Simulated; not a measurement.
The reference is GaN in the wurtzite structure (space group P6_3mc, No. 186; a = 3.183 Å, c = 5.186 Å).

Now apply this change: full substitution Ga → As; the structure is relaxed again.

Levels (PAW, earlier PAW set): PBEsol (420 eV, spin-orbit coupling left out); r2SCAN (500 eV, no SOC); HSE06 (420 eV, without spin-orbit coupling); PBEsol+SOC (420 eV, with spin-orbit coupling).

One geometry, relaxed with PBEsol, under each level:

Notes on the quantities. electron mass: principal values.

```json
[
 {"level": "PBEsol", "band gap": "0.39 eV", "lowest conduction level above the VBM at special points": "Γ 0.57 eV; K 1.51 eV; A 1.65 eV; H 1.66 eV", "electron mass": "1.0, 1.3, 1.5 mₑ (off the special points)", "pressure": "0.0 kbar"},
 {"level": "r2SCAN", "band gap": "0.44 eV", "lowest conduction level above the VBM at special points": "Γ 0.59 eV; K 1.72 eV; A 1.76 eV; H 1.78 eV", "electron mass": "1.1, 1.2, 1.4 mₑ (off the special points)", "pressure": "15.7 kbar"},
 {"level": "HSE06", "band gap": "(withheld)", "lowest conduction level above the VBM at special points": "(withheld)", "electron mass": "–", "pressure": "–"},
 {"level": "PBEsol+SOC", "band gap": "0.35 eV", "lowest conduction level above the VBM at special points": "Γ 0.44 eV; K 1.51 eV; A 1.56 eV; H 1.62 eV", "electron mass": "1.1, 1.2, 1.5 mₑ (off the special points)", "pressure": "0.1 kbar"}
]
```

Give the withheld HSE06 results.


- HSE06, band gap: 0.85 eV
- HSE06, lowest conduction level above the VBM at special points: Γ 1.07 eV; K 2.09 eV; A 2.24 eV

Single points use the geometry relaxed with PBEsol. Their cutoffs differ, which shifts pressures a little. HSE06 was sampled on its mesh, a few special points and the semilocal edge points, so its gap is an upper bound. Differences between runs with and without spin-orbit coupling are approximate. Masses are band curvatures over ±0.01 Å⁻¹ around the edge. No phonon test of stability was made. As relaxed here, AsN is a hypothetical phase, not in the database extracts checked. AsN changed shape or symmetry markedly on relaxing and may have left the parent's structure type.
